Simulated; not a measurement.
For TiCu (P4/nmm, No. 129), LDA (plane waves, PAW) gives:

| Property | Value |
|---|---|
| equilibrium lattice constant a | 3.042 Å |
| lattice parameter c | 5.768 Å |

Task: What does HSE06 (plane waves, PAW) give for the same quantities?

Result: 
- lattice constant a: 3.107 Å (grows by 2.1 %)
- lattice parameter c: 5.905 Å (rises by 2.4 %)

Changes are worked out from the printed values.

Unless a cell is named, each level is at its own relaxed cell (LDA 13.35, HSE06 14.25 Å³/atom).

The crystal itself was run without spin with LDA, HSE06; a magnetic state was not tried in these runs.

Caveats: exact exchange on metals is sensitive to the k mesh and can open a false gap (HSE06). The program's density-functional and Hartree–Fock values are scalar-relativistic unless marked +SOC, with PAW data made under PBE.
